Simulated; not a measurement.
Checking a run of the unnamed code on a (001) slab of TiS2 (cut from a parent of space group no. 164; 6 atoms in the cell). The aim is a self-consistent single point with DFT, revPBE, plane waves, PAW files made with PBE.

Cell that was meant: a = 3.4032 Å, b = 3.4032 Å, c = 20.5500 Å, α = 90.00°, β = 90.00°, γ = 120.00°.

Part of the input:

Unnamed-code input:
```yaml
    - [-1.701590, 2.947241, 0.000000]
    - [0.000000, 0.000000, 20.550000]
  atoms:
    - { symbol: Ti, position: [0.000000, 0.000000, 7.425003] }
    - { symbol: Ti, position: [0.000000, 0.000000, 13.124997] }
    - { symbol: S, position: [-0.000002, 1.964828, 8.850001] }
    - { symbol: S, position: [1.701592, 0.982413, 6.000004] }
    - { symbol: S, position: [-0.000002, 1.964828, 14.549996] }
    - { symbol: S, position: [1.701592, 0.982413, 11.699999] }
kpoints:
  mp_grid:
    grid: [11, 11, 1]
```

Log, with long lists cut:

```
WARN basis.ecutwfc = 420 eV, the default
WARN dft: RAYON_NUM_THREADS=1 ignored (pool sized by the plan → 1); use --threads N
   [... lines left out ...]
Initial density: superposition of atomic densities (neutral atoms …
Initial wavefunctions: pseudopotential atomic-orbital guess
Eigensolver: davidson
Functional: x = revpbe(κ = 1.245, μ = 0.2195149727645171), c = pbe(β = 0.06672455060314922)
SCF iter   1: F=—  HF=-8616.871071 eV  |F-HF|=—  |Δ(HF+E_count)|=         —  Δρ=6.76e-2  dr2=1.21e2  ethr=3.10e-3  ⟨swp⟩=5.0  Hψ=6815  notcnv=0
all-band conjugate gradients solve this SCF's bands
preconditioner: auto → LDOS
SCF iter   2: F=—  HF=-8616.576231 eV  |F-HF|=—  |Δ(HF+E_count)|=   2.95e-1  S|Δr|=    0.00e0  Δρ=9.25e-2  dr2=1.51e2  ethr=3.10e-3  ⟨swp⟩=3.1  Hψ=4396  notcnv=0
   [... lines left out ...]
SCF iter  11: F=—  HF=-8614.608851 eV  |F-HF|=—  |Δ(HF+E_count)|=   2.87e-6  S|Δr|=    0.00e0  Δρ=1.88e-5  dr2=3.13e-6  ethr=1.95e-8  ⟨swp⟩=2.1  Hψ=2212  notcnv=0
SCF iter  12: F=—  HF=-8614.608851 eV  |F-HF|=—  |Δ(HF+E_count)|=   2.93e-7  S|Δr|=    0.00e0  Δρ=5.81e-6  dr2=3.99e-7  ethr=6.53e-9  ⟨swp⟩=1.9  Hψ=2058  notcnv=0
SCF iter  13: F=-8614.608851 eV  HF=-8614.608851 eV  |F-HF|=1.56e-8  |Δ(HF+E_count)|=   5.58e-8  S|Δr|=    0.00e0  Δρ=1.88e-6  dr2=2.83e-8  ethr=2.08e-10  ⟨swp⟩=5.4  Hψ=6748  notcnv=0
SCF 1 converged in 13 iterations: F = -8614.608851 eV  dr2 = 2.83e-8
Stability not checked (fill_not_monotonic)
Free energy (F): -8614.608851 eV
Internal energy: -8614.529744 eV  (E = F + TS)
E sigma→0 (E₀):  -8614.582482 eV
Entropy (-TS):   -0.079107 eV (-13.184 meV/atom)
Fermi energy:    2.366693 eV
--- Forces (eV/Å), atoms counted from 1 ---
  atom   1  Ti    -0.04795857    -0.01896872     2.76310896
  atom   2  Ti    -0.29230093    -0.01898115    -2.76324425
  atom   3  S     -0.44419241     0.02466374    -0.55990370
   [... lines left out ...]
  atom   6  S      0.39539417    -0.01532148     0.67553748
--- Stress (GPa, compression-positive) ---
       -8.984330      -0.026265      -1.113765
       -0.026265      -8.242678       0.050673
       -1.113765       0.050673     -13.758809
  P = ⅓ Tr σ = -10.3286 GPa (-103.286 kbar)
  The stress holds the Pulay correction. Without it, at fixed plane waves, as pw.x and ABINIT print it: P = -10.3359 GPa
```

Q: Can these results be used? Check the input.

A: The run is not sound. The fault is fractional and Cartesian coordinates mixed up. The same three numbers mean different points as fractional and as Cartesian coordinates. To fix it, make label and numbers agree, by changing either. The run converged in 13 iterations without an error; against the sound input the free energy goes up by 2.82 eV/atom and the largest force goes from 0.159 to 2.779 eV/Å.

An input that runs soundly differs in these lines (not the only fix; some lines may just follow from the change or write a value another way):
```diff
-    - { symbol: Ti, position: [0.000000, 0.000000, 7.425003] }
-    - { symbol: Ti, position: [0.000000, 0.000000, 13.124997] }
-    - { symbol: S, position: [-0.000002, 1.964828, 8.850001] }
-    - { symbol: S, position: [1.701592, 0.982413, 6.000004] }
-    - { symbol: S, position: [-0.000002, 1.964828, 14.549996] }
-    - { symbol: S, position: [1.701592, 0.982413, 11.699999] }
+    - { symbol: Ti, position: [0.000000, 0.000000, 0.361314] }
+    - { symbol: Ti, position: [0.000000, 0.000000, 0.638686] }
+    - { symbol: S, position: [0.333333, 0.666667, 0.430657] }
+    - { symbol: S, position: [0.666667, 0.333333, 0.291971] }
+    - { symbol: S, position: [0.333333, 0.666667, 0.708029] }
+    - { symbol: S, position: [0.666667, 0.333333, 0.569343] }
```

With that input, the run converged in 10 iterations: free energy E − TS (on the zero of these files) -8631.5008 eV; Fermi level (on the code's own zero) 1.82 eV; pressure averaged over the cell with its vacuum 1.35 GPa; largest force (vector length) 0.159 eV/Å (DFT, revPBE, plane waves, PAW files made with PBE).

On the sound input: the starting cell has typed, rounded lattice constants, without a prior relaxation at this level. The slab is cut from that crystal, and its faces are unrelaxed. Its lattice was rescaled in the plane by a random factor within 2.5 % of one. Spin polarisation is off, so a magnetic state, if there is one, cannot be reached.
